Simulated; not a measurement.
Start of a relaxation of Ag-slab on MoSe2 (a run towards one local minimum of the spacing) (MoSe2 trigonal-prismatic (1H); with Se of the lower layer towards Ag of the upper; layers strained to one cell):

```yaml
crystal:
  lattice:
    - [8.68410, 0.00000, 0.00000]
    - [-4.34205, 7.52065, 0.00000]
    - [0.00000, 0.00000, 31.28900]
  atoms:
    - { symbol: Se, position: [0.23810, 0.04762, 0.28764] }
    - { symbol: Se, position: [0.38095, 0.47619, 0.28764] }
    - { symbol: Se, position: [0.52381, 0.90476, 0.28764] }
    - { symbol: Se, position: [0.66667, 0.33333, 0.28764] }
    - { symbol: Se, position: [0.80952, 0.76190, 0.28764] }
    - { symbol: Se, position: [0.95238, 0.19048, 0.28764] }
    - { symbol: Se, position: [0.09524, 0.61905, 0.28764] }
    - { symbol: Mo, position: [0.19048, 0.23810, 0.34101] }
    - { symbol: Mo, position: [0.33333, 0.66667, 0.34101] }
    - { symbol: Mo, position: [0.47619, 0.09524, 0.34101] }
    - { symbol: Mo, position: [0.61905, 0.52381, 0.34101] }
    - { symbol: Mo, position: [0.76190, 0.95238, 0.34101] }
    - { symbol: Mo, position: [0.90476, 0.38095, 0.34101] }
    - { symbol: Mo, position: [0.04762, 0.80952, 0.34101] }
    - { symbol: Se, position: [0.23810, 0.04762, 0.39439] }
    - { symbol: Se, position: [0.38095, 0.47619, 0.39439] }
    - { symbol: Se, position: [0.52381, 0.90476, 0.39439] }
    - { symbol: Se, position: [0.66667, 0.33333, 0.39439] }
    - { symbol: Se, position: [0.80952, 0.76190, 0.39439] }
    - { symbol: Se, position: [0.95238, 0.19048, 0.39439] }
    - { symbol: Se, position: [0.09524, 0.61905, 0.39439] }
    - { symbol: Ag, position: [0.00000, 0.00000, 0.48707] }
    - { symbol: Ag, position: [0.00000, 0.33333, 0.48707] }
    - { symbol: Ag, position: [0.00000, 0.66667, 0.48707] }
    - { symbol: Ag, position: [0.33333, 0.00000, 0.48707] }
    - { symbol: Ag, position: [0.33333, 0.33333, 0.48707] }
    - { symbol: Ag, position: [0.33333, 0.66667, 0.48707] }
    - { symbol: Ag, position: [0.66667, 0.00000, 0.48707] }
    - { symbol: Ag, position: [0.66667, 0.33333, 0.48707] }
    - { symbol: Ag, position: [0.66667, 0.66667, 0.48707] }
    - { symbol: Ag, position: [0.88889, 0.77778, 0.56217] }
    - { symbol: Ag, position: [0.88889, 0.11111, 0.56217] }
    - { symbol: Ag, position: [0.88889, 0.44444, 0.56217] }
    - { symbol: Ag, position: [0.22222, 0.77778, 0.56217] }
    - { symbol: Ag, position: [0.22222, 0.11111, 0.56217] }
    - { symbol: Ag, position: [0.22222, 0.44444, 0.56217] }
    - { symbol: Ag, position: [0.55556, 0.77778, 0.56217] }
    - { symbol: Ag, position: [0.55556, 0.11111, 0.56217] }
    - { symbol: Ag, position: [0.55556, 0.44444, 0.56217] }
    - { symbol: Ag, position: [0.77778, 0.88889, 0.63727] }
    - { symbol: Ag, position: [0.77778, 0.22222, 0.63727] }
    - { symbol: Ag, position: [0.77778, 0.55556, 0.63727] }
    - { symbol: Ag, position: [0.11111, 0.88889, 0.63727] }
    - { symbol: Ag, position: [0.11111, 0.22222, 0.63727] }
    - { symbol: Ag, position: [0.11111, 0.55556, 0.63727] }
    - { symbol: Ag, position: [0.44444, 0.88889, 0.63727] }
    - { symbol: Ag, position: [0.44444, 0.22222, 0.63727] }
    - { symbol: Ag, position: [0.44444, 0.55556, 0.63727] }
    - { symbol: Ag, position: [0.00000, 0.00000, 0.71237] }
    - { symbol: Ag, position: [0.00000, 0.33333, 0.71237] }
    - { symbol: Ag, position: [0.00000, 0.66667, 0.71237] }
    - { symbol: Ag, position: [0.33333, 0.00000, 0.71237] }
    - { symbol: Ag, position: [0.33333, 0.33333, 0.71237] }
    - { symbol: Ag, position: [0.33333, 0.66667, 0.71237] }
    - { symbol: Ag, position: [0.66667, 0.00000, 0.71237] }
    - { symbol: Ag, position: [0.66667, 0.33333, 0.71237] }
    - { symbol: Ag, position: [0.66667, 0.66667, 0.71237] }
```

These are PBE+D3(BJ) (plane waves to 420 eV, PAW) values and carry that method's errors. Spin–orbit coupling is left out; the runs are not spin-polarised. Its k-point mesh 5×5×1, Fermi–Dirac width 0.05 eV. A dipole correction is on.

Held fixed: the whole cell; x and y of atoms 40, 41, 42, 43, 44, 45, 46, 47, 48, 49, 50, 51, 52, 53, 54, 55, 56, 57 are held; free forces relaxed under 0.02 eV/Å.

**Question.** What does it relax into, and how much energy is released?

**Answer.** The energy falls by 0.272 eV, and the end has space group P3, which the start had and the run cannot lower; the largest move of an atom within the cell is 0.177 Å (Se17).

```yaml
crystal:
  lattice:
    - [8.68410, 0.00000, 0.00000]
    - [-4.34205, 7.52065, 0.00000]
    - [0.00000, 0.00000, 31.28900]
  atoms:
    - { symbol: Se, position: [0.23788, 0.04742, 0.29255] }
    - { symbol: Se, position: [0.38012, 0.47640, 0.29276] }
    - { symbol: Se, position: [0.52360, 0.90373, 0.29276] }
    - { symbol: Se, position: [0.66667, 0.33333, 0.29249] }
    - { symbol: Se, position: [0.80954, 0.76212, 0.29255] }
    - { symbol: Se, position: [0.95258, 0.19046, 0.29255] }
    - { symbol: Se, position: [0.09627, 0.61988, 0.29276] }
    - { symbol: Mo, position: [0.19034, 0.23769, 0.34613] }
    - { symbol: Mo, position: [0.33333, 0.66667, 0.34658] }
    - { symbol: Mo, position: [0.47614, 0.09485, 0.34597] }
    - { symbol: Mo, position: [0.61871, 0.52386, 0.34597] }
    - { symbol: Mo, position: [0.76231, 0.95266, 0.34613] }
    - { symbol: Mo, position: [0.90515, 0.38129, 0.34597] }
    - { symbol: Mo, position: [0.04734, 0.80966, 0.34613] }
    - { symbol: Se, position: [0.23810, 0.04667, 0.39994] }
    - { symbol: Se, position: [0.38097, 0.47428, 0.40003] }
    - { symbol: Se, position: [0.52572, 0.90669, 0.40003] }
    - { symbol: Se, position: [0.66667, 0.33333, 0.39912] }
    - { symbol: Se, position: [0.80857, 0.76190, 0.39994] }
    - { symbol: Se, position: [0.95333, 0.19143, 0.39994] }
    - { symbol: Se, position: [0.09331, 0.61903, 0.40003] }
    - { symbol: Ag, position: [0.00000, 0.00000, 0.48444] }
    - { symbol: Ag, position: [0.99971, 0.32883, 0.48441] }
    - { symbol: Ag, position: [0.00096, 0.66296, 0.48444] }
    - { symbol: Ag, position: [0.32911, 0.00029, 0.48441] }
    - { symbol: Ag, position: [0.33704, 0.33800, 0.48444] }
    - { symbol: Ag, position: [0.33333, 0.66667, 0.48500] }
    - { symbol: Ag, position: [0.66200, 0.99904, 0.48444] }
    - { symbol: Ag, position: [0.66667, 0.33333, 0.48453] }
    - { symbol: Ag, position: [0.67117, 0.67089, 0.48441] }
    - { symbol: Ag, position: [0.89051, 0.77769, 0.55911] }
    - { symbol: Ag, position: [0.88718, 0.10949, 0.55911] }
    - { symbol: Ag, position: [0.88877, 0.44337, 0.55902] }
    - { symbol: Ag, position: [0.22270, 0.77872, 0.55929] }
    - { symbol: Ag, position: [0.22231, 0.11282, 0.55911] }
    - { symbol: Ag, position: [0.22128, 0.44398, 0.55929] }
    - { symbol: Ag, position: [0.55602, 0.77730, 0.55929] }
    - { symbol: Ag, position: [0.55460, 0.11123, 0.55902] }
    - { symbol: Ag, position: [0.55663, 0.44540, 0.55902] }
    - { symbol: Ag, position: [0.77778, 0.88889, 0.63400] }
    - { symbol: Ag, position: [0.77778, 0.22222, 0.63398] }
    - { symbol: Ag, position: [0.77778, 0.55556, 0.63398] }
    - { symbol: Ag, position: [0.11111, 0.88889, 0.63400] }
    - { symbol: Ag, position: [0.11111, 0.22222, 0.63400] }
    - { symbol: Ag, position: [0.11111, 0.55556, 0.63395] }
    - { symbol: Ag, position: [0.44444, 0.88889, 0.63395] }
    - { symbol: Ag, position: [0.44444, 0.22222, 0.63398] }
    - { symbol: Ag, position: [0.44444, 0.55556, 0.63395] }
    - { symbol: Ag, position: [0.00000, 0.00000, 0.70912] }
    - { symbol: Ag, position: [0.00000, 0.33333, 0.70915] }
    - { symbol: Ag, position: [0.00000, 0.66667, 0.70915] }
    - { symbol: Ag, position: [0.33333, 0.00000, 0.70915] }
    - { symbol: Ag, position: [0.33333, 0.33333, 0.70915] }
    - { symbol: Ag, position: [0.33333, 0.66667, 0.70906] }
    - { symbol: Ag, position: [0.66667, 0.00000, 0.70915] }
    - { symbol: Ag, position: [0.66667, 0.33333, 0.70928] }
    - { symbol: Ag, position: [0.66667, 0.66667, 0.70915] }
```
